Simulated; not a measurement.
Base system: MoS₂ in the 2H-MoS2 type structure (space group P6_3/mmc, No. 194; a = 3.1494 Å, c = 12.0903 Å; layered, stacked along the Cartesian z axis).

Computed with plane-wave PAW DFT at the PBE-D3(BJ) level (unnamed code 420 eV), without spin-orbit coupling.

Base values:

c/a ratio: 3.839
Lattice parameter a: 3.149 Å

The change: the layers are restacked (two layers a cell, second turned by 180° and shifted by a/√3 one way, start P6_3/mmc; a/√3 is a third of the long diagonal of a hexagonal layer's cell, and shifts in brackets are in units of the in-plane vectors) and relaxed in that space group, which keeps sulfur directly above sulfur across the gap between layers.

Starting cell:

```xyz
6
Lattice="-1.5747 -2.7274 0.0000 -1.5747 2.7274 0.0000 0.0000 0.0000 -12.0903" Properties=species:S:1:pos:R:3 pbc="T T T"
S     -1.5747    -0.9091     0.0000
Mo    -1.5747     0.9091   -10.5245
S     -1.5747    -0.9091    -8.9587
S     -1.5747    -0.9091    -6.0451
Mo     0.0000     0.0000    -4.4793
S     -1.5747    -0.9091    -2.9135
```

Task: Estimate the effect on the energy relative to the base.

Result: The energy goes up by 30 meV/atom.

Task: How does this affect the c/a ratio?

Result: The c/a ratio goes up by 0.361, from 3.839 to 4.200.

Task: Predict the new lattice parameter a.

Result: The lattice parameter a is nearly the same (3.150 Å, against 3.149 Å in the base).

Whether these cells are dynamically stable was not tested.
